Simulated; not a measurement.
By PBEsol, the system below comes out a metal.

Consider the following.

```xyz
1
Lattice="2.8560 0.0000 0.0000 0.0000 2.8560 0.0000 1.4280 -1.4280 2.0195" Properties=species:S:1:pos:R:3 pbc="T T T"
Al     0.0000     0.0000     0.0000
```

Space group of this cell: Fm-3m, fcc (Cu type). The cell is taken as given; by PBEsol its mean pressure is -1.4 GPa.

Method: PBEsol (plane waves, PAW).

Varied: the period of the mesh across the current. Costs are rough processor-time ratios of whole runs on one shared host; the tightest setting serves as the reference and is not exact either. The current runs along the normal of (001).

```
setting  rough cost against the tightest  ballistic conductance per area (both spins) (× 10¹⁵ S/m²)
-------  -------------------------------  ---------------------------------------------------------
10×10                         about 1/10                                                       1.54
16×16                          about 1/7                                                       1.44
24×24                          about 1/5                                                       1.52
40×40                          about 1/3                                                       1.54
72×72                                  1                                                       1.54
```

### Question
Which is the loosest setting from which on the ballistic conductance per area (both spins) stays within 0.046 × 10¹⁵ S/m² of the tightest one?

### Answer
24×24; its cost against the tightest setting's is about 1/5. The 10×10 mesh misses by only 0.0016 × 10¹⁵ S/m², but by chance: the denser 16×16 mesh falls outside the tolerance.
